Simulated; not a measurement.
```
CELL_PARAMETERS angstrom
      2.56680     0.00000     0.00000
     -1.28340     2.22291     0.00000
      0.00000     0.00000    16.77812
ATOMIC_POSITIONS crystal
  Cu 0.00000 0.00000 0.00023
  Cu 0.33333 0.66667 0.12532
  Cu 0.66667 0.33333 0.25016
  Cu 0.00000 0.00000 0.37505
  Cu 0.33333 0.66667 0.49995
  Cu 0.66667 0.33333 0.62484
  Cu 0.00000 0.00000 0.74968
  Cu 0.33333 0.66667 0.87477
```

Method: PBE (plane waves to 420 eV, PAW). Spin–orbit coupling is left out. Its k-point mesh 27×27×6, Fermi–Dirac width 0.1 eV.

Question: This stack holds a planar fault. Which, and at what energy?

Answer: 1 × intrinsic fault in 3C of Cu, layers hcccccch; about 45 mJ/m² each.
